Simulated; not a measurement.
Step 1 of the relaxation of Re on the Cu site in fcc Cu, charge 0: positions (Å) and forces (eV/Å). These are PBE, PAW (plane waves to 420 eV) values and carry that method's errors. 6×6×6 shifted k-points, no spin polarisation. The relaxation began from host sites. No random moves were made, so the site's symmetry is held.

```
32
Lattice="7.2600 0.0000 0.0000 0.0000 7.2600 0.0000 0.0000 0.0000 7.2600" Properties=species:S:1:pos:R:3:forces:R:3 pbc="T T T"
Re     0.0000     0.0000     0.0000    0.0000    0.0000    0.0000
Cu     0.0000     1.8150     1.8150    0.0000    0.1515    0.1515
Cu     1.8150     0.0000     1.8150    0.1515    0.0000    0.1515
Cu     1.8150     1.8150     0.0000    0.1515    0.1515    0.0000
Cu     0.0000     0.0000     3.6300    0.0000    0.0000    0.0000
Cu     0.0000     1.8150     5.4450    0.0000    0.1515   -0.1515
Cu     1.8150     0.0000     5.4450    0.1515    0.0000   -0.1515
Cu     1.8150     1.8150     3.6300    0.0132    0.0132    0.0000
Cu     0.0000     3.6300     0.0000    0.0000    0.0000    0.0000
Cu     0.0000     5.4450     1.8150    0.0000   -0.1515    0.1515
Cu     1.8150     3.6300     1.8150    0.0132    0.0000    0.0132
Cu     1.8150     5.4450     0.0000    0.1515   -0.1515    0.0000
Cu     0.0000     3.6300     3.6300    0.0000    0.0000    0.0000
Cu     0.0000     5.4450     5.4450    0.0000   -0.1515   -0.1515
Cu     1.8150     3.6300     5.4450    0.0132    0.0000   -0.0132
Cu     1.8150     5.4450     3.6300    0.0132   -0.0132    0.0000
Cu     3.6300     0.0000     0.0000    0.0000    0.0000    0.0000
Cu     3.6300     1.8150     1.8150    0.0000    0.0132    0.0132
Cu     5.4450     0.0000     1.8150   -0.1515    0.0000    0.1515
Cu     5.4450     1.8150     0.0000   -0.1515    0.1515    0.0000
Cu     3.6300     0.0000     3.6300    0.0000    0.0000    0.0000
Cu     3.6300     1.8150     5.4450    0.0000    0.0132   -0.0132
Cu     5.4450     0.0000     5.4450   -0.1515    0.0000   -0.1515
Cu     5.4450     1.8150     3.6300   -0.0132    0.0132    0.0000
Cu     3.6300     3.6300     0.0000    0.0000    0.0000    0.0000
Cu     3.6300     5.4450     1.8150    0.0000   -0.0132    0.0132
Cu     5.4450     3.6300     1.8150   -0.0132    0.0000    0.0132
Cu     5.4450     5.4450     0.0000   -0.1515   -0.1515    0.0000
Cu     3.6300     3.6300     3.6300    0.0000    0.0000    0.0000
Cu     3.6300     5.4450     5.4450    0.0000   -0.0132   -0.0132
Cu     5.4450     3.6300     5.4450   -0.0132    0.0000   -0.0132
Cu     5.4450     5.4450     3.6300   -0.0132   -0.0132    0.0000
```

The cell's energy here lies 0.025 eV above the relaxed end, reached after 3 steps.
